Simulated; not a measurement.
For NbN (model structure, started from the NbAs type, I4₁md, No. 109, 4 atoms in the cell), LDA (plane waves, PAW) gives:

- lattice parameter a: 2.870 Å
- c axis length: 10.189 Å
- bulk modulus: 355 GPa
- band gap: 0.21 eV

Problem. What does PBEsol (PAW) give for the same quantities?

Solution. 
- lattice constant a: 2.886 Å (grows by 0.6 %)
- lattice parameter c: 10.242 Å (goes up by 0.5 %)
- bulk modulus: 338 GPa (shrinks by 4.8 %)
- band gap: 0.26 eV (goes up by 0.05 eV)

Changes are worked out from the printed values.

Unless a cell is named, each level is at its own relaxed cell (LDA 10.49, PBEsol 10.66 Å³/atom).

Levels without +SOC have no spin–orbit coupling; where heavier elements are present it shifts gaps, mostly down, and can invert bands. Density-functional gaps are differences of (generalised) Kohn–Sham levels.

The crystal itself was run without spin with LDA, PBEsol; a magnetic state was not tried in these runs.

Caveats: the bulk modulus is −V dP/dV from two relaxed cells at ±2 % in volume (LDA, PBEsol). The program's density-functional and Hartree–Fock values are scalar-relativistic unless marked +SOC, with PAW data made under PBE.

A model structure was made by putting elements into a prototype or built by hand; it is no filed structure, need not be a known phase, and can be a saddle point held by its symmetry.
